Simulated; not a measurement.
System: rock-salt BeS (model structure). Method: PBE0 (plane waves, PAW).

Numerical settings: plane-wave cutoff 500 eV, 10×10×10 k mesh, Fermi–Dirac smearing 0.05 eV, scalar-relativistic PAW data made under PBE.

Cell (relaxed with r²SCAN):

```xyz
2
Lattice="0.0000 2.3170 2.3170 2.3170 0.0000 2.3170 2.3170 2.3170 0.0000" Properties=species:S:1:pos:R:3 pbc="T T T"
Be     0.0000     0.0000     0.0000
S      2.3170     2.3170     2.3170
```

### Question
Give the computed band gap.

### Answer

* **band gap**: 2.49 eV (on the SCF k mesh)

Note: hybrids on metals are sensitive to the k mesh and can open a false gap; the cell keeps the symmetry of its start, so it can be a saddle point; cell and atoms aren't relaxed at this level (pressure -1.8 GPa).

A model structure was made by putting elements into a prototype or built by hand; it is no filed structure, need not be a known phase, and can be a saddle point held by its symmetry.

The program is an electronic-structure code.
